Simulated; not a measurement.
**How far PBE and PBEsol part for HfSi2, strain tensor (xx, yy, zz, yz, xz, xy) = (−1.73, −2.01, −2.60, −1.90, −0.23, +0.12) %**

Base system: HfSi2 (space group Cmcm, No. 63; a = 3.683 Å, b = 14.598 Å, c = 3.658 Å). Axes: x, y, z lie along a, b, c of the conventional cell.

(Cell as relaxed with PBE.)

Levels (PAW): PBE (420 eV, no spin-orbit coupling); PBEsol (420 eV, no SOC).

Each level relaxes its own structure.

```tsv
base	PBE	PBEsol
volume per atom	16.39 Å³	15.87 Å³
band gap	zero	zero
```

Perturbation: strain tensor (xx, yy, zz, yz, xz, xy) = (−1.73, −2.01, −2.60, −1.90, −0.23, +0.12) %; the atoms relax in the strained cell.

```csv
quantity,PBE,PBEsol
shortest interatomic distance,2.343 Å,___
energy relative to the base (free energy F),+40 meV/atom,___
largest internal atomic displacement,0.015 Å,___
band gap,zero,___
```

Task: Given the PBE results, estimate those of PBEsol.

Result: 
- shortest interatomic distance, PBEsol: 2.335 Å
- energy relative to the base (free energy F), PBEsol: +42 meV/atom
- largest internal atomic displacement, PBEsol: 0.015 Å
- band gap, PBEsol: zero

PBE's shortest interatomic distance lies 0.008 Å above PBEsol's (0.3 %); PBE's energy relative to the base lies 1.9 meV/atom below PBEsol's; the two agree on the largest internal atomic displacement and band gap. Neither level is exact; PBEsol is the comparison here, not a measurement.

Without a gap, meshes like the base's 13×13×13 leave anisotropic stresses uncertain by several tenths of a GPa, and small strain energies with them. Stability against distortions was not tested. The final runs are not spin-polarised.
